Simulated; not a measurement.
Consider the following.

```
CELL_PARAMETERS angstrom
      4.52004     0.00000     0.00000
      2.26002     3.91447     0.00000
      2.26002    -1.30482     3.83681
ATOMIC_POSITIONS crystal
  Na 0.00000 0.00000 0.00000
  I  0.00000 0.50000 0.50000
```

No spin polarisation.

Level of theory: PBE (plane waves to 420 eV, PAW, without spin-orbit coupling). Γ-centred 9×9×9 mesh, Fermi–Dirac width 0.05 eV.

Q: What is the computed gap character?

A: Direct at Γ.

Q: Predict the valence-band top at Γ (three highest levels, from the VBM).

A: 0.00, 0.00, -0.18 eV.

Q: Estimate the space group.

A: R-3m (No. 166).

Q: Estimate the electron mass.

A: 0.26 mₑ out of plane, 0.27 mₑ in plane (at Γ).

With I present, leaving out spin-orbit coupling can change the band edges. The cells carry an imposed strain or load. Masses are band curvatures over ±0.01 Å⁻¹ around the edge. No phonon test of stability was made. The cell was made from NaI in the rock salt structure (space group Fm-3m, No. 225) by this change: biaxial strain −2.08 %, plane normal [111], relaxed out of plane.

The program is a code for electronic structure.
